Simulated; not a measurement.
Starting structure for O on monolayer 1H MoS2, one in a 3x3 cell, started at the site 'top S'.

```yaml
crystal:
  lattice:
    - [9.55396, 0.00000, 0.00000]
    - [-4.77698, 8.27397, 0.00000]
    - [0.00000, 0.00000, 22.50000]
  atoms:
    - { symbol: Mo, position: [0.11111, 0.22222, 0.50000] }
    - { symbol: Mo, position: [0.11111, 0.55556, 0.50000] }
    - { symbol: Mo, position: [0.11111, 0.88889, 0.50000] }
    - { symbol: Mo, position: [0.44444, 0.22222, 0.50000] }
    - { symbol: Mo, position: [0.44444, 0.55556, 0.50000] }
    - { symbol: Mo, position: [0.44444, 0.88889, 0.50000] }
    - { symbol: Mo, position: [0.77778, 0.22222, 0.50000] }
    - { symbol: Mo, position: [0.77778, 0.55556, 0.50000] }
    - { symbol: Mo, position: [0.77778, 0.88889, 0.50000] }
    - { symbol: S, position: [0.22222, 0.11111, 0.56945] }
    - { symbol: S, position: [0.22222, 0.44444, 0.56945] }
    - { symbol: S, position: [0.22222, 0.77778, 0.56945] }
    - { symbol: S, position: [0.55556, 0.11111, 0.56945] }
    - { symbol: S, position: [0.55556, 0.44444, 0.56945] }
    - { symbol: S, position: [0.55556, 0.77778, 0.56945] }
    - { symbol: S, position: [0.88889, 0.11111, 0.56945] }
    - { symbol: S, position: [0.88889, 0.44444, 0.56945] }
    - { symbol: S, position: [0.88889, 0.77778, 0.56945] }
    - { symbol: S, position: [0.22222, 0.11111, 0.43055] }
    - { symbol: S, position: [0.22222, 0.44444, 0.43055] }
    - { symbol: S, position: [0.22222, 0.77778, 0.43055] }
    - { symbol: S, position: [0.55556, 0.11111, 0.43055] }
    - { symbol: S, position: [0.55556, 0.44444, 0.43055] }
    - { symbol: S, position: [0.55556, 0.77778, 0.43055] }
    - { symbol: S, position: [0.88889, 0.11111, 0.43055] }
    - { symbol: S, position: [0.88889, 0.44444, 0.43055] }
    - { symbol: S, position: [0.88889, 0.77778, 0.43055] }
    - { symbol: O, position: [0.22222, 0.11111, 0.64768] }
```

Computed with PBE (plane waves to 420 eV, PAW).

Model: 28-atom slab, 2x2x1 mesh, Fermi-Dirac 0.01 eV, dipole correction, 1 atoms held, the rest relaxed; held to the part of the start's symmetry that mesh and held atoms allow; spin-polarised, no spin-orbit, no U, no dispersion correction. Held atoms (counted from 1): 5.

Q: Which atoms move most when this structure relaxes, how far, and what energy is gained?

A: the energy falls by 1.09 eV. At the end it is bonded to S. In PBE it is, or lies within 0.03 eV of, the lowest of the starts that converged. Moves over a fifth of the largest (Å, atoms counted from 1):

| atom | Δx | Δy | Δz |
|---|---|---|---|
| O28 | 0.00 | 0.00 | -0.37 |
| S10 | 0.00 | 0.00 | -0.09 |

Path of the relaxation:

```csv
step,E − E_final (eV),largest force component (eV/Å)
1,1.090,5.599
2,0.485,4.703
3,0.210,5.536
4,0.008,0.786
5,0.000,0.127
6,0.000,0.003
7,0.000,0.003
```
